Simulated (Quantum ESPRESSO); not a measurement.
Quantum ESPRESSO 7.5 runs on several systems. Levels: (1) DFT, PBE, plane waves, PseudoDojo 0.5 standard norm-conserving PBE (local tails restored to the Coulomb form); (2) DFT, PBE, plane waves, SSSP 1.1.2 efficiency PBE. Common settings: task = scf, occupations = smearing, smearing = mv, degauss = 0.02 Ry, tprnfor = true, tstress = false, diagonalization = david (default), mixing_mode = plain (default), mixing_beta = 0.7 (default), mixing_ndim = 8 (default).

One run each, counts alone.

| no. | system | kind | level | k_points | ecutwfc | ecutrho | conv_thr | -nk | cell edges (Å) | k-points computed | bands | electrons | layout | SCF iterations |
|---|---|---|---|---|---|---|---|---|---|---|---|---|---|---|
| 1 | Al(111) slab of 7 layers, 1x1, atoms displaced (Al7), unrelaxed, 7 atoms | metal, slab or sheet | (1) | 10×10×1 | 40 Ry | 160 Ry | 7e-09 Ry | 8 | 2.9×2.9×26.0, vacuum 12 | 52 | 15 | 21 | 8 ranks | 20 |
| 2 | fcc Cu with 4 Al on Cu sites, atoms displaced (Al4Cu4), unrelaxed at the host's lattice constant, 8 atoms | metal, bulk | (2) | 3×3×3 | 45 Ry | 360 Ry | 8e-09 Ry | 8 | 5.1×5.1×5.1 | 14 | 53 | 88 | 8 ranks | 24 |
| 3 | Ru(0001) slab of 6 layers, 1x1 (Ru6), unrelaxed, 6 atoms | metal, slab or sheet | (2) | 9×9×1 | 45 Ry | 360 Ry | 6e-09 Ry | 4 | 2.7×2.7×19.7, vacuum 9 | 12 | 58 | 96 | 8 ranks | 20 |
| 4 | fcc Pd with a vacancy, atoms displaced (Pd7), unrelaxed at the host's lattice constant, 7 atoms | metal, bulk | (1) | 3×3×3 | 82 Ry | 328 Ry | 7e-09 Ry | 8 | 5.5×5.5×5.5 | 14 | 76 | 126 | 8 ranks | 16 |
| 5 | Al(111) slab of 6 layers, 1x1, atoms displaced (Al6), unrelaxed, 6 atoms | metal, slab or sheet | (2) | 10×10×1 | 45 Ry | 360 Ry | 6e-09 Ry | 8 | 2.9×2.9×20.7, vacuum 9 | 52 | 13 | 18 | 8 ranks | 16 |
| 6 | hcp Mg, atoms displaced (Mg8), 8 atoms | metal, bulk | (2) | 4×4×4 | 45 Ry | 360 Ry | 8e-09 Ry | 8 | 6.4×6.4×5.2 | 36 | 12 | 16 | 8 ranks | 11 |
| 7 | Al(100) slab of 6 layers, 1x1 (Al6), unrelaxed, 6 atoms | metal, slab or sheet | (2) | 14×14×1 | 45 Ry | 360 Ry | 6e-09 Ry | 8 | 2.9×2.9×19.1, vacuum 9 | 36 | 13 | 18 | 8 ranks | 14 |

Changes, each made alone in every run:
A. diagonalization: david (default) → rmm-davidson; diago_rmm_ndim: 4 (default) → 6

Task: Predict, system by system, whether each change lowers, keeps or raises the SCF iterations (bar: a quarter, and three at the least).

Result: 
- A helps for no system and costs for 1, 3, 4, 5, 6, 7; within the bar: 2. Ratios by kind (metal, slab or sheet: 1.4 to 2.0; metal, bulk: 0.83 to 1.4).

```
no.  before  A (ratio)
---  ------  ---------
1        20   27 (1.4)
2        24  20 (0.83)
3        20   29 (1.4)
4        16   21 (1.3)
5        16   27 (1.7)
6        11   15 (1.4)
7        14   28 (2.0)
```

Pairs with a ratio agree in their result (bars such as 1.0 meV/atom in energy, 10 meV/Å in forces (largest component)). An iteration's cost differs between solvers, so these counts don't give the time.
